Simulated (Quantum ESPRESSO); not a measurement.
Output of a Quantum ESPRESSO run (abridged):

```
     file Ga.pz-dn-kjpaw_psl.1.0.0.UPF: wavefunction(s)  4S renormalized
     file Ni.pz-n-kjpaw_psl.1.0.0.UPF: wavefunction(s)  4S 3D renormalized
     Message from routine setup:
     using ibrav=0 with symmetry is DISCOURAGED, use correct ibrav instead
     G-vector sticks info
     --------------------
     sticks:   dense  smooth     PW     G-vecs:    dense   smooth      PW
     Sum        5235    3497    985               213995   116421   17355

     bravais-lattice index     =            0
     lattice parameter (alat)  =       7.2141  a.u.
     unit-cell volume          =    1471.0842 (a.u.)^3
     number of atoms/cell      =           16
     number of atomic types    =            3
     number of electrons       =       130.00
     number of Kohn-Sham states=           78
     kinetic-energy cutoff     =      70.0000  Ry
     charge density cutoff     =     420.0000  Ry
     scf convergence threshold =      1.0E-10
     mixing beta               =       0.4000
     number of iterations used =            8  plain     mixing
     Exchange-correlation= SLA  PZ   NOGX NOGC
                           (   1   1   0   0   0   0   0)

     crystal axes: (cart. coord. in units of alat)
               a(1) = (   1.000000   0.000000   0.000000 )
               a(2) = (   0.000000   3.013189   0.000000 )
               a(3) = (   0.000000   0.000000   1.300381 )

     reciprocal axes: (cart. coord. in units 2 pi/alat)
               b(1) = (  1.000000  0.000000  0.000000 )
               b(2) = (  0.000000  0.331874  0.000000 )
               b(3) = (  0.000000  0.000000  0.769005 )

     ./Ga.pz-dn-kjpaw_psl.1.0.0.UPF
     Pseudo is Projector augmented-wave + core cor, Zval = 13.0
     Shape of augmentation charge: PSQ
     Using radial grid of 1205 points,  6 beta functions with:
     Q(r) pseudized with 0 coefficients

     ./Ni.pz-n-kjpaw_psl.1.0.0.UPF
   [... lines left out ...]
         9        Ni     tau(   9) = (   0.0000000   1.4901727   0.8056250  )
        10        Ni     tau(  10) = (   0.0000000   1.5230165   0.1554345  )
        11        Ge     tau(  11) = (   0.0000000   0.9421037   0.4648081  )
        12        Ge     tau(  12) = (   0.0000000   2.0710855   1.1149986  )
        13        Ge     tau(  13) = (   0.5000000   1.2862401   1.1537369  )
        14        Ge     tau(  14) = (   0.5000000   1.7269491   0.5035465  )
        15        Ge     tau(  15) = (   0.0000000   0.2164675   0.1449274  )
        16        Ge     tau(  16) = (   0.0000000   2.7967217   0.7951179  )

     number of k points=    18  Fermi-Dirac smearing, width (Ry)=  0.0037
                       cart. coord. in units 2pi/alat
        k(    1) = (   0.0000000   0.0000000   0.0000000), wk =   0.0500000
        k(    2) = (   0.0000000   0.0000000   0.1922514), wk =   0.1000000
        k(    3) = (   0.0000000   0.0000000  -0.3845027), wk =   0.0500000
   [... 15 lines left out ...]

     Dense  grid:   213995 G-vectors     FFT dimensions: (  48, 144,  64)

     Smooth grid:   116421 G-vectors     FFT dimensions: (  40, 120,  50)

     Initial potential from superposition of free atoms

     starting charge     129.9902, renormalised to     130.0000
     Self-consistent Calculation

     iteration #  1     ecut=    70.00 Ry     beta= 0.40
     Davidson diagonalization with overlap
     ethr =  1.00E-02,  avg # of iterations =  2.1

     total energy              =   -2938.47028009 Ry
     estimated scf accuracy    <       4.34955141 Ry

     iteration #  2     ecut=    70.00 Ry     beta= 0.40
     Davidson diagonalization with overlap
     ethr =  3.35E-03,  avg # of iterations =  3.7

     total energy              =   -2938.37587712 Ry
     estimated scf accuracy    <      20.53056522 Ry

     iteration #  3     ecut=    70.00 Ry     beta= 0.40
     Davidson diagonalization with overlap
     ethr =  3.35E-03,  avg # of iterations =  2.3

     total energy              =   -2939.70793671 Ry
     estimated scf accuracy    <      27.80116691 Ry

   [... 26 blocks of this kind left out ...]

     iteration # 30     ecut=    70.00 Ry     beta= 0.40
     Davidson diagonalization with overlap
     ethr =  1.72E-13,  avg # of iterations =  7.3

     total energy              =   -2940.63309113 Ry
     estimated scf accuracy    <          1.1E-10 Ry

     iteration # 31     ecut=    70.00 Ry     beta= 0.40
     Davidson diagonalization with overlap
     ethr =  1.00E-13,  avg # of iterations =  2.0
     End of self-consistent calculation

          k = 0.0000 0.0000 0.0000 ( 14579 PWs)   bands (ev):

    -3.7523  -3.7472  -3.7220  -3.7174  -3.7157  -3.7147  -3.7143  -3.7014
    -3.6952  -3.6949  -1.5229  -0.5798  -0.2715   2.1011   2.3621   3.2202
     4.4002   4.4310   5.7468   5.7967   5.8822   6.7086   6.8443   6.8588
     7.2090   7.2563   7.3149   7.5659   7.6089   7.7069   7.8083   8.0825
     8.1206   8.1285   8.1631   8.2215   8.2256   8.3513   8.4662   8.5187
     8.5750   8.8851   8.8930   8.9181   9.0189   9.0927   9.2612   9.2774
     9.2863   9.3781   9.4758   9.6156   9.6594   9.6737   9.7233   9.8072
     9.8323   9.8770   9.9033  10.2503  10.6492  10.6698  10.8534  11.2972
    11.3852  11.4657  11.9152  11.9749  12.2016  12.3334  13.5872  13.6297
    14.0218  14.0748  14.6512  15.1953  15.5688  15.6235

          k = 0.0000 0.0000 0.1923 ( 14571 PWs)   bands (ev):

    -3.7486  -3.7446  -3.7158  -3.7154  -3.7154  -3.7147  -3.7085  -3.7020
    -3.6945  -3.6942  -1.1587  -0.2392   0.0367   1.5702   2.0132   2.1515
     3.9232   4.1192   5.5455   6.0002   6.5329   6.7729   6.8361   6.9877
     7.2735   7.2851   7.4616   7.5002   7.5888   7.7888   7.8725   7.9544
     7.9608   8.0573   8.1152   8.2787   8.2933   8.3962   8.5152   8.5217
     8.5789   8.6274   8.7731   8.9057   9.0164   9.1078   9.1769   9.2883
     9.2922   9.2925   9.3600   9.3759   9.6123   9.6976   9.7972   9.8161
    10.1278  10.1469  10.3668  10.3883  10.5147  10.8036  11.5426  11.5586
    11.7570  11.8050  12.1188  12.2953  12.6753  12.9035  13.8330  13.8372
    13.8945  14.1481  14.4705  14.6963  14.9040  14.9749

   [... 16 blocks of this kind left out ...]

     the Fermi energy is    11.1284 ev

!    total energy              =   -2940.63309113 Ry
     estimated scf accuracy    <          1.3E-11 Ry
     smearing contrib. (-TS)   =      -0.00464111 Ry
     internal energy E=F+TS    =   -2940.62845001 Ry

     The total energy is F=E-TS. E is the sum of the following terms:
     one-electron contribution =    -438.01124463 Ry
     hartree contribution      =     379.50301775 Ry
   [... lines left out ...]
     atom    4 type  2   force =     0.00000000    0.00734696   -0.00213920
     atom    5 type  2   force =     0.00000000    0.00726971    0.00195651
     atom    6 type  2   force =     0.00000000   -0.00726971    0.00195651
     atom    7 type  2   force =     0.00000000    0.00085757   -0.00048697
     atom    8 type  2   force =     0.00000000   -0.00085757   -0.00048697
     atom    9 type  2   force =     0.00000000   -0.00020876   -0.00133889
     atom   10 type  2   force =     0.00000000    0.00020876   -0.00133889
     atom   11 type  3   force =     0.00000000   -0.00104005    0.00114255
     atom   12 type  3   force =     0.00000000    0.00104005    0.00114255
     atom   13 type  3   force =     0.00000000   -0.00073866   -0.00108706
     atom   14 type  3   force =     0.00000000    0.00073866   -0.00108706
     atom   15 type  3   force =     0.00000000    0.00263403    0.00057772
     atom   16 type  3   force =     0.00000000   -0.00263403    0.00057772

     Total force =     0.016466     Total SCF correction =     0.000003

          total   stress  (Ry/bohr**3)                   (kbar)     P=      -91.32
  -0.00060793   0.00000000   0.00000000          -89.43        0.00        0.00
   0.00000000  -0.00054140   0.00000000            0.00      -79.64        0.00
   0.00000000   0.00000000  -0.00071307            0.00        0.00     -104.90

   JOB DONE.
```

Question: What input produced this log?

Answer: Other spellings and defaults could give the same log, and not every line can be read from it. The input that was run (DFT, LDA (PZ), plane waves, PSlibrary PAW (LDA) pseudopotentials):

```fortran
&control
    calculation = 'scf',
    prefix = 'GaNi4Ge3',
    outdir = './tmp',
    pseudo_dir = './',
    tprnfor = .true.,
    tstress = .true.,
/
&system
    ibrav = 0,
    nat = 16,
    ntyp = 3,
    ecutwfc = 70,
    ecutrho = 420,
    occupations = 'smearing',
    smearing = 'fermi-dirac',
    degauss = 0.0036749,
/
&electrons
    conv_thr = 1.0d-10,
    mixing_beta = 0.4,
/
ATOMIC_SPECIES
Ga    69.7230  Ga.pz-dn-kjpaw_psl.1.0.0.UPF
Ni    58.6934  Ni.pz-n-kjpaw_psl.1.0.0.UPF
Ge    72.6300  Ge.pz-n-kjpaw_psl.1.0.0.UPF
ATOMIC_POSITIONS crystal
Ga    0.50000000    0.18557000    0.64184000
Ga    0.50000000    0.81443000    0.14184000
Ni    0.50000000    0.20445000    0.14091000
Ni    0.50000000    0.79555000    0.64091000
Ni    0.00000000    0.29855000    0.86246000
Ni    0.00000000    0.70145000    0.36246000
Ni    0.50000000    0.00441000    0.37913000
Ni    0.50000000    0.99559000    0.87913000
Ni    0.00000000    0.49455000    0.61953000
Ni    0.00000000    0.50545000    0.11953000
Ge    0.00000000    0.31266000    0.35744000
Ge    0.00000000    0.68734000    0.85744000
Ge    0.50000000    0.42687000    0.88723000
Ge    0.50000000    0.57313000    0.38723000
Ge    0.00000000    0.07184000    0.11145000
Ge    0.00000000    0.92816000    0.61145000
K_POINTS automatic
5 2 4  0 0 0
CELL_PARAMETERS bohr
   7.21406727     0.00000000     0.00000000
   0.00000000    21.73734954     0.00000000
   0.00000000     0.00000000     9.38103512
```

The starting cell comes from a database of computed structures (which also holds hypothetical and non-ambient phases and stackings), without a prior relaxation at this level. Spin polarisation is off. With a pressure of about -9 GPa the cell is away from its equilibrium volume at this level.
